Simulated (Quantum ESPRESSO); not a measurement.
## A series of runs on MnPd (P4/mmm, 2 atoms in the cell)

```
MnPd
1.0
    2.87700     0.00000     0.00000
    0.00000     2.87700     0.00000
    0.00000     0.00000     3.58500
Mn Pd
1 1
Direct
  0.00000   0.00000   0.00000
  0.50000   0.50000   0.50000
```
Moments meant for the start (each program seeds them in its own way; μB, in the order of the atoms Mn Pd): 4.0 0.0.

Base run A: LDA (PZ), GBRV 1.5 ultrasoft (LDA) pseudopotentials (Quantum ESPRESSO), self-consistent single point.

Its settings: ecutwfc = 50 Ry; ecutrho = 400 Ry; occupations = smearing; smearing = cold; degauss = 0.0036749 Ry; nspin = 2; potentials = {Mn: mn_lda_v1.5.uspp.F.UPF, Pd: pd_lda_v1.4.uspp.F.UPF}; K_POINTS = automatic 8 8 6 0 0 0; conv_thr = 1e-10 Ry; mixing_beta = 0.5.

The starting cell comes from a database of published, mostly measured structures (it also holds non-ambient and calculated ones), without a prior relaxation at this level. All runs are ferromagnetic: with one Mn atom in the cell, the antiferromagnetic order known for MnPd cannot form. In the base run, with a pressure of about -11 GPa the cell is away from its equilibrium volume at this level.

ΔF is the free energy per atom less that of run A. Run A is a reference, not a converged limit: shifting its 8 8 6 mesh alone (runs H and I) moves the free energy by 4 to 5 meV/atom, so a small ΔF on a coarser mesh does not show convergence.

```tsv
run	K_POINTS	ΔF (meV/atom)	pressure (GPa)	size of the net moment (μB/atom)	k-points
A	automatic 8 8 6 0 0 0	0.00	-10.71	2.16	60
B	automatic 4 4 4 0 0 0	45.6	-11.76	2.14	18
C	automatic 4 4 4 1 1 1	-18.2	-12.88	2.00	6
D	automatic 5 5 4 0 0 0	-10.3	-10.10	2.21	18
E	automatic 5 5 4 1 1 1	6.6	-12.21	2.06	12
F	automatic 6 6 5 0 0 0	3.3	-11.98	2.11	30
G	automatic 6 6 5 1 1 1	0.55	-8.88	2.26	18
H	automatic 8 8 6 1 1 1	-5.2	-10.52	2.17	30
I	automatic 8 8 6 0 0 1	-4.4	-11.67	2.12	45
```

Run I against A: The free energy goes down by 4.4 meV/atom, the pressure goes from -10.71 to -11.67 GPa and the size of the net moment goes from 2.16 to 2.12 μB/atom.

Run G against A: The free energy stays essentially unchanged (within 1 meV/atom), the pressure goes from -10.71 to -8.88 GPa and the size of the net moment goes from 2.16 to 2.26 μB/atom.

Run B against A: The free energy rises by 45.6 meV/atom, the pressure goes from -10.71 to -11.76 GPa and the size of the net moment moves little (2.16 to 2.14 μB/atom).
